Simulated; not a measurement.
Base system: PbI$_{2}$ in the CdI2 type structure (space group P-3m1, No. 164).

```
CELL_PARAMETERS angstrom
      4.56033     0.00000     0.00000
     -2.28016     3.94936     0.00000
      0.00000     0.00000     7.05571
ATOMIC_POSITIONS crystal
  Pb 0.00000 0.00000 0.00000
  I  0.33333 0.66667 0.26664
  I  0.66667 0.33333 0.73336
```

The values are results of an electronic-structure code, r2SCAN+rVV10, PAW, cutoff 500 eV, spin-orbit coupling left out, earlier PAW set, not measurements.

For the base:

```
Item                  Result
-------------------  -------
Band gap             2.59 eV
Smallest direct gap  2.59 eV
```

One thing is altered: a free-standing slab of 2 layers (6 atoms, 3 a layer) is cut normal to the stacking axis, with 15 Å of vacuum and the in-plane cell relaxed.

**Question.** What happens to the electron mass, band gap, excess energy per area of both faces, gap character and smallest direct gap?

**Answer.** The electron mass (in plane) amounts to 0.26 mₑ (at Γ); the band gap goes up by 0.236 eV (2.59 eV → 2.82 eV); the excess energy per area of both faces (slab less bulk energy over the cell's area: twice a surface energy) comes out as 0.19 J/m²; the gap character amounts to indirect, K–Γ (83 % along) → Γ; the smallest direct gap goes up by 0.267 eV to 2.85 eV.

Slab and bulk use different k-meshes, which limits the precision of the excess energy. Spin-orbit coupling, missing from the scalar runs, can matter with I and Pb. Effective masses come from finite differences of ±0.01 Å⁻¹. No phonon test of stability was made.
